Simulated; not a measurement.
The reference is LiCl in the rock salt structure (space group Fm-3m, No. 225).

```
LiCl
1.0
    0.00000     2.53210     2.53210
    2.53210     0.00000     2.53210
    2.53210     2.53210     0.00000
Li Cl
1 1
Direct
  0.00000   0.00000   0.00000
  0.50000   0.50000   0.50000
```

Cartesian axes are those of the cell as printed.

All numbers come from plane-wave PAW DFT at the PBEsol level (unnamed code 420 eV), no spin-orbit coupling.

Modification: a pure shear with ε_xy = ε_yx = 0.0143, atoms relaxed at fixed cell.

Task: Predict the stress tensor and what it implies for the stiffness.

Result: Stress of the strained cell less that of the base (GPa, compression positive):
```
   0.03   -0.73    0.00
  -0.73    0.03    0.00
   0.00    0.00   -0.01
```

Then −Δσ/γ with γ = 2ε = 0.0286 gives secant stiffness values (nonlinear terms included at this strain): C66 ≈ 26 GPa.

No phonon test of stability was made.
